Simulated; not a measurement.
Base system: ZrSe$_{2}$ in the CdI2 type structure (space group P-3m1, No. 164; a = 3.660 Å, c = 5.841 Å; layered, stacked along the Cartesian z axis; relaxed with 0.1 eV smearing). Axes: x lies along a and z along c of the hexagonal cell.

Method: DFT with PBEsol-D3(BJ), PAW potentials and a 420 eV plane-wave cutoff, no spin-orbit coupling.

One thing is altered: the cell is scaled by 1.0250 in all directions, atoms relaxed at fixed cell.

Problem. Predict the stress tensor and what it implies for the stiffness.

Solution. Stress of the strained cell less that of the base (GPa, compression positive):
```
   -3.4     0.0     0.0
    0.0    -3.4     0.0
    0.0     0.0    -2.0
```

Then B = −ΔP/(ΔV/V₀) with ΔV/V₀ = 0.0769 gives secant stiffness values (nonlinear terms included at this strain): B (at held cell shape, above the free-shape value) ≈ 38 GPa.

As a check, the harmonic strain energy −½ V₀ Δσ:ε is 15 meV/atom; the computed energy rise is 17 meV/atom.

Stability against distortions was not tested. All final runs are without spin polarisation.
